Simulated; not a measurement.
Start from SiO$_{2}$ in the rutile structure (space group P4_2/mnm, No. 136).

```
CELL_PARAMETERS angstrom
      4.23617     0.00000     0.00000
      0.00000     4.23617     0.00000
      0.00000     0.00000     2.69043
ATOMIC_POSITIONS crystal
  Si 0.00000 0.00000 0.00000
  Si 0.50000 0.50000 0.50000
  O  0.30699 0.30699 0.00000
  O  0.80699 0.19301 0.50000
  O  0.19301 0.80699 0.50000
  O  0.69301 0.69301 0.00000
```

Method: PBE, PAW, cutoff 420 eV, scalar-relativistic without spin-orbit coupling.

Carriers are added at fixed cell with a uniform background, the atoms are then relaxed, and all runs are without spin polarisation, so magnetic order of the carriers was not tried; the Fermi–Dirac width is that of 300 K.

One change was made to it. Results:

The gap between the host's bands increases by 0.20 eV, from 5.04 eV to 5.24 eV; the gap character remains direct at Γ; the Fermi level relative to the doped band's edge (positive inside the band; to 0.05 eV) comes out as +0.85 eV.

Question: What was done to the base?
A) electrons 1.0×10^22 cm⁻³
B) electrons 5.0×10^21 cm⁻³
C) holes 1.0×10^22 cm⁻³
D) electrons 3.0×10^21 cm⁻³
E) holes 3.0×10^21 cm⁻³

Answer: C, holes 1.0×10^22 cm⁻³. For comparison, the Fermi level from band edge in the other runs: electrons 1.0×10^22 cm⁻³ gives +1.95 eV; electrons 3.0×10^21 cm⁻³ gives +1.25 eV; holes 3.0×10^21 cm⁻³ gives +0.45 eV; electrons 5.0×10^21 cm⁻³ gives +1.60 eV.

Carriers are added with a uniform compensating background; total energy and stress of such cells depend on the potential's zero and are not compared; many-body gap narrowing is missing at this level. Gaps are read on the SCF mesh and a high-symmetry path. Whether these cells are dynamically stable was not tested.
